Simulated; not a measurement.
NaCl: biaxial strain +1.25 %, plane normal [111], relaxed out of plane

The reference is NaCl in the rock salt structure (space group Fm-3m, No. 225; a = 5.696 Å). Axes: x, y, z lie along the cube axes.

Perturbation: biaxial strain +1.25 %, plane normal [111], relaxed out of plane (Cartesian); in-plane vectors clamped, the third vector and the atoms free.

Method: DFT with PBE, PAW potentials and a 420 eV plane-wave cutoff, no SOC. k-mesh 10×10×10 (Γ-centred); smearing 0.05 eV (Fermi–Dirac).

```tsv
quantity	base	changed	shift
volume per atom	23.09 Å³	23.45 Å³	+0.36 Å³
space group	Fm-3m (No. 225)	R-3m (No. 166)	–
shortest interatomic distance	2.848 Å	2.863 Å	+0.015 Å
energy relative to the base (free energy F)	0 meV/atom	+0.9 meV/atom	+0.9 meV/atom
pressure (mean of the normal stresses, compression positive)	0.00 GPa	-0.35 GPa	-0.35 GPa
band gap	5.00 eV	4.89 eV	-0.11 eV
gap character	direct at Γ	direct at Γ	–
electron mass	0.40 mₑ (at Γ)	0.40 mₑ (at Γ)	–
valence-band top at Γ (three highest levels, from the VBM)	0.00, 0.00, 0.00 eV	0.00, -0.07, -0.07 eV	–
out-of-plane strain	–	-0.95 %	–
ratio −ε⊥/ε∥	–	0.76	–
mean in-plane stress (compression positive)	–	-0.5 GPa	–
```

Masses are band curvatures over ±0.01 Å⁻¹ around the edge. Stability against distortions was not tested. k-point labels follow each cell's own Brillouin zone.
